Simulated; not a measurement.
A structure of MoS2 on MoS2 (MoS2 trigonal-prismatic (1H); facing atoms over hollows or bridges) off equilibrium:

```xyz
6
Lattice="3.1540 0.0000 0.0000 -1.5770 2.7314 0.0000 0.0000 0.0000 27.5400" Properties=species:S:1:pos:R:3 pbc="T T T"
S      1.5770     0.9105     9.0000
Mo     0.0000     1.8209    10.5600
S      1.5770     0.9105    12.1200
S      1.3142     2.2762    15.4200
Mo    -0.2628     1.3657    16.9800
S      1.3142     2.2762    18.5400
```

Calculation: PBE+D3(BJ) (plane waves to 420 eV, PAW). Spin–orbit coupling is left out; the runs are not spin-polarised. Its k-point mesh 12×12×1, Fermi–Dirac width 0.01 eV. A dipole correction is on.

Task: What forces act on the atoms (eV/Å, in the order given)?

Result: 
```csv
atom,Fx,Fy,Fz
S1,-0.001,-0.001,-0.136
Mo2,0.003,-0.004,0.050
S3,0.002,-0.019,0.159
S4,-0.002,0.019,-0.159
Mo5,-0.003,0.004,-0.050
S6,0.001,0.001,0.136
```
